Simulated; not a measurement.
CuBr in the zinc blende type, held in plane at the (110) lattices named and relaxed along the normal. Left out are strains over 5 % and unequal in-plane strains.

Calculation: PBE (plane waves to 420 eV, PAW). Spin–orbit coupling is left out; with elements this heavy it can move edges by tenths of an eV.

| in-plane lattice of | in-plane strain (%) | strain along the normal (%) |
|---|---|---|
| ZnS | -4.880 | 5.17 |
| Si | -4.390 | 4.70 |
| GaP | -3.770 | 4.00 |
| AlP | -3.740 | 3.96 |
| BeTe | -1.030 | 1.16 |
| MgS | -0.4300 | 0.47 |
| AlAs | 0.1100 | -0.09 |
| InP | 4.150 | withheld |
| MgSe | 4.760 | -4.60 |

Fit y = a + b x to the rows shown by least squares, with x the second column and y the third, and predict the withheld row.

The fit gives a = 0.140 and b = -1.02, with a root-mean-square miss of 0.079 on the rows shown. At x = 4.150 it predicts -4.09; the run gives -4.03, a miss of -0.06.
